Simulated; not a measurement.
Base system: MoSe2 in the 2H-MoS2 type structure (space group P6_3/mmc, No. 194; a = 3.3054 Å, c = 13.0957 Å; layered, stacked along the Cartesian z axis).

The other end (x = 1) is MoS₂ (space group P6_3/mmc, No. 194; layered, stacked along the Cartesian z axis): 18.07 Å³/atom, gap 1.01 eV.

The values are results of Kohn–Sham DFT with the r2SCAN+rVV10 functional, run with PAW and 500 eV plane waves, no spin-orbit coupling, not measurements.

Base values:

The valence-band top at Γ is 0.00, -0.98, -1.03 eV. The band gap is 0.98 eV and the volume per atom is 20.65 Å³.

Now apply this change: S replaces 75.0 % of the Se, ordered in a cell of 12 atoms (starting symmetry Pmn2_1) and fully relaxed.

Starting cell:

```yaml
crystal:
  lattice:
    - [-3.19876, 0.00000, 0.00000]
    - [0.00000, -5.54042, 0.00000]
    - [0.00000, 0.00000, 12.67322]
  atoms:
    - { symbol: Mo, position: [0.00000, 0.66667, 0.25000] }
    - { symbol: Mo, position: [0.50000, 0.16667, 0.25000] }
    - { symbol: Mo, position: [0.50000, 0.83333, 0.75000] }
    - { symbol: Mo, position: [0.00000, 0.33333, 0.75000] }
    - { symbol: S, position: [0.00000, 0.66667, 0.62344] }
    - { symbol: S, position: [0.50000, 0.16667, 0.62344] }
    - { symbol: Se, position: [0.50000, 0.83333, 0.12344] }
    - { symbol: S, position: [0.00000, 0.33333, 0.12344] }
    - { symbol: S, position: [0.50000, 0.83333, 0.37656] }
    - { symbol: Se, position: [0.00000, 0.33333, 0.37656] }
    - { symbol: S, position: [0.00000, 0.66667, 0.87656] }
    - { symbol: S, position: [0.50000, 0.16667, 0.87656] }
```

Predict the new valence-band top at Γ.

The valence-band top at Γ (three highest levels, from the VBM; in the doubled 12-atom cell an M point of the hexagonal zone folds onto Γ, so the lower levels need not be the same states) goes from 0.00, -0.98, -1.03 eV to 0.00, -0.97, -1.06 eV.

Estimate the effect on the mean first-shell distances.

The mean first-shell distances amounts to Se–Mo 2.521 Å (end compound 2.528 Å), S–Mo 2.406 Å (end compound 2.403 Å).

What happens to the band gap?

The band gap shrinks by 0.126 eV, from 0.98 eV to 0.86 eV.

What does the calculation give for the volume per atom after the change?

The volume per atom drops by 1.90 Å³, from 20.65 Å³ to 18.75 Å³.

Estimate the effect on the gap character.

The gap character (in this cell's own zone, which can be folded) amounts to indirect, Γ → Γ–X (62 % along).

Each cell is one ordered arrangement of few atoms, which overstates ordering effects compared with a random alloy. Stability against distortions was not tested. Labels are those of the standard path for the cell's own space group.
